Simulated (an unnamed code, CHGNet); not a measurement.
Lattice constant a of L1₀ (CuAu-type) FePd at several levels of theory

Here a is that of the two-atom primitive tetragonal cell; the a of the four-atom, face-centred CuAu-type cell is √2 times longer. No measured value is used here.

```csv
level (code),value (Å)
CHGNet-r²SCAN,2.714
LDA (unnamed code),2.635
PBE (unnamed code),2.711
PBE-D4 (unnamed code),2.687
rVV10 (unnamed code),2.725
r²SCAN-D4 (unnamed code),2.699
HSE06 (unnamed code),(withheld)
PBE0 (unnamed code),(withheld)
```

Task: Fill in the missing entries.

Result: 
- HSE06 (unnamed code), value (Å): 2.751
- PBE0 (unnamed code), value (Å): 2.753

Spin-polarised runs: LDA (parallel moments), PBE (parallel moments), PBE-D4 (parallel moments), rVV10 (parallel moments), r²SCAN-D4 (parallel moments), HSE06 (parallel moments), PBE0 (parallel moments). Cutoffs and k meshes differ between the levels. The unnamed code's density-functional and Hartree–Fock values are scalar-relativistic unless marked +SOC, with PAW data made under PBE.

Machine-learned potentials (CHGNet-r²SCAN) are trained on DFT data: a solid inside that data is no test of them.
